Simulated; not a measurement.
The starting structures come from a database of crystals and need not be the phases stable at ambient conditions.

 Where the default PAW files enter, the runs use the earlier of the program's two default sets.

By LDA and PBEsol, the system below comes out a metal.

```
CELL_PARAMETERS angstrom
      3.77138     0.00000     0.00000
     -1.88569     4.97360     0.00000
      0.00000     0.00000     3.75684
ATOMIC_POSITIONS crystal
  Zr 0.64515 0.29030 0.25000
  Zr 0.35485 0.70970 0.75000
  Si 0.92185 0.84370 0.25000
  Si 0.07815 0.15630 0.75000
```

Space group of this cell: Cmcm. The cell is taken as given; by PBEsol its mean pressure is -3.1 GPa.

The current runs along the normal of the first two printed vectors. G/A is the ballistic (Sharvin) conductance per area. The runs with lengths scaled across the current use other k-meshes than the base, so their small differences from it shouldn't be read as a trend. All runs by the program, plane waves and PAW, without spin-orbit coupling; the base is PBEsol.

| run | mean pressure (GPa) | G/A, both spins (10¹⁵ S/m²) |
|---|---|---|
| base | -3.1 | 0.34 |
| lda in place of pbesol | -5.9 | 0.34 |
| lengths across the current scaled by 0.98, ions clamped | 3.1 | 0.35 |
| lengths across the current scaled by 1.02, ions clamped | -8.1 | 0.34 |
| lengths along the current scaled by 1.03, ions clamped | -6.9 | ___ |

**Question.** Complete the blank.

**Answer.** 
- lengths along the current scaled by 1.03, ions clamped, G/A, both spins (10¹⁵ S/m²): 0.32
